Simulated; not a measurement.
Surface energy of the (20-23) surface of hcp Sc in its 1x1 cell, outermost plane spacing 0.18 Å in the ideal cut, worked from total energies, which count from the potentials' own zero.

These are PBEsol, at the PBE geometry (plane waves to 420 eV, PAW) values and carry that method's errors.

Model: 20-atom slab, 10.1 Å thick at the start (thin: gaps and levels are the slab's own), 11x3x1 mesh, Fermi-Dirac 0.1 eV, dipole correction, single point; on the structure that PBE left under its start's symmetry; no spin, no spin-orbit, no U.

```tsv
quantity	value
slab, Sc20	-42219.8007 eV
bulk cell, Sc2, on the slab's in-plane mesh	-4222.7262 eV
area of one face	44.678 Å²
```

What surface energy follows, as the mean over the slab's two faces?

the slab holds N = 10 bulk cells, so E(slab) − N·E(bulk) = 7.461 eV. Divided by 2A = 89.36 Å² this is 83.5 meV/Å², and with 1 eV/Å² = 16.02 J/m², γ = 1.34 J/m².
